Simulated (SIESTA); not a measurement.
SIESTA run on Mn3Si (Fm-3m, 4 atoms in the cell): self-consistent single point.

Computed with LDA PW92, numerical atomic orbitals DZP, PseudoDojo LDA standard norm-conserving potentials (rewritten from UPF to PSML) (SIESTA).

The change in words: lattice scaled by 0.98. Reference geometry:
```yaml
crystal:
  lattice:
    - [0.00000, 2.82192, 2.82192]
    - [2.82192, 0.00000, 2.82192]
    - [2.82192, 2.82192, 0.00000]
  atoms:
    - { symbol: Mn, position: [0.25000, 0.25000, 0.25000], spin: 4.0 }
    - { symbol: Mn, position: [0.75000, 0.75000, 0.75000], spin: 4.0 }
    - { symbol: Mn, position: [0.50000, 0.50000, 0.50000], spin: 4.0 }
    - { symbol: Si, position: [0.00000, 0.00000, 0.00000] }
```
(The spins are starting values, not results.)

Reference input (self-consistent single point, DFT, LDA PW92, numerical atomic orbitals DZP, PseudoDojo LDA standard norm-conserving potentials (rewritten from UPF to PSML)): XC.functional = LDA; XC.authors = PW92; potentials = PseudoDojo LDA standard; PAO.BasisSize = DZP; PAO.EnergyShift = 0.01 Ry; MeshCutoff = 300 Ry; kgrid.MonkhorstPack = 7 7 7; OccupationFunction = FD; ElectronicTemperature = 1160.45 K; Spin = polarized; DM.InitSpin = [1 +4.00, 2 +4.00, 3 +4.00, 4 +0.00]; MaxSCFIterations = 150. This run's input differs from it in these lines:

```diff
@@ -12,5 +12,5 @@
 %block LatticeVectors
-     0.000000000    5.332655946    5.332655946
-     5.332655946    0.000000000    5.332655946
-     5.332655946    5.332655946    0.000000000
+     0.000000000    5.226003583    5.226003583
+     5.226003583    0.000000000    5.226003583
+     5.226003583    5.226003583    0.000000000
 %endblock LatticeVectors
@@ -18,5 +18,5 @@
 %block AtomicCoordinatesAndAtomicSpecies
-     1.410960000    1.410960000    1.410960000  1
-     4.232880000    4.232880000    4.232880000  1
-     2.821920000    2.821920000    2.821920000  1
+     1.382741000    1.382741000    1.382741000  1
+     4.148223000    4.148223000    4.148223000  1
+     2.765482000    2.765482000    2.765482000  1
      0.000000000    0.000000000    0.000000000  2
```

Log, with long lists cut:

```
        iscf     Eharris(eV)        E_KS(eV)     FreeEng(eV)     dDmax    Ef(eV) dHmax(eV)
   scf:    1    -8921.792149    -8981.538562    -8981.711269  0.625403 -2.696722 16.153667
     spin moment: {S} , |S| = {        0.0        0.0    5.87101 }     5.87101
   scf:    2    -8996.170600    -8990.080679    -8990.267976  0.263664 -3.487330 10.922760
     spin moment: {S} , |S| = {        0.0        0.0    6.16194 }     6.16194
   scf:    3    -8996.304225    -8994.551699    -8994.707102  0.237444 -4.430539  4.704628
     spin moment: {S} , |S| = {        0.0        0.0    6.54424 }     6.54424
   [... lines left out ...]
     spin moment: {S} , |S| = {        0.0        0.0    1.39131 }     1.39131
   scf:   36    -8996.829346    -8996.829354    -8996.977309  0.000032 -5.104063  0.000128
     spin moment: {S} , |S| = {        0.0        0.0    1.39158 }     1.39158
   scf:   37    -8996.829323    -8996.829338    -8996.977309  0.000060 -5.104107  0.000095
     spin moment: {S} , |S| = {        0.0        0.0    1.39209 }     1.39209
   scf:   38    -8996.829335    -8996.829336    -8996.977309  0.000008 -5.104118  0.000077
     spin moment: {S} , |S| = {        0.0        0.0    1.39217 }     1.39217
SCF Convergence by DM+H criterion
max |DM_out - DM_in|         :     0.0000082140
max |H_out - H_in|      (eV) :     0.0000769703
SCF cycle converged after 38 iterations

Using DM_out to compute the final energy and forces

siesta: E_KS(eV) =            -8996.8293

siesta: E_KS - E_eggbox =     -8996.8293

siesta: Atomic forces (eV/Ang):
     1    0.000000    0.000000    0.000000
     2   -0.000000   -0.000000   -0.000000
     3   -0.000000   -0.000000   -0.000000
     4    0.000000    0.000000    0.000000
   Tot   -0.000000   -0.000000    0.000000
   Max    0.000000
   Res    0.000000    sqrt( Sum f_i^2 / 3N )
   Max    0.000000    constrained

Stress tensor Voigt[x,y,z,yz,xz,xy] (kbar):       82.26       82.26       82.26        0.00        0.00        0.00
(Free)E + p*V (eV/cell)    -8999.1492
   [... lines left out ...]
siesta: FreeEng =     -8996.977309
siesta: Cell volume =         42.300208 Ang**3
siesta:         -82.26422175        -82.26419513  kBar
   [... lines left out ...]
              0.089   0.089   0.105   0.089   0.105

mulliken: Qtot =       23.804

Mulliken Atomic Populations:
Atom #   charge [q] valence [e]      Sz [e]  Species
     1     0.314533   14.685467   -0.283752  Mn
     2     0.314534   14.685466   -0.283754  Mn
     3     0.144727   14.855273    1.997900  Mn
     4    -0.773793    4.773793   -0.038226  Si
 Total    -0.000000                1.392168
```

The run converged in 38 iterations. Against the reference run the free energy goes down by 59.4 meV/atom, the pressure goes from -19.48 to -8.23 GPa and the size of the net moment goes from 0.30 to 0.35 μB/atom.

The starting cell comes from a database of computed structures (which also holds hypothetical and non-ambient phases and stackings), without a prior relaxation at this level. For this run, on top of that: lattice scaled by 0.98. The three Mn moments started parallel, but the run ended ferrimagnetic: two Mn atoms carry small moments opposite to the large one on the third. Magnetic orders with a longer period than this cell were not tried. Values carry the incompleteness of an atom-centred basis. With a pressure of about -8 GPa the cell is away from its equilibrium volume at this level.

Cost on one core of a shared machine: roughly 2 min.
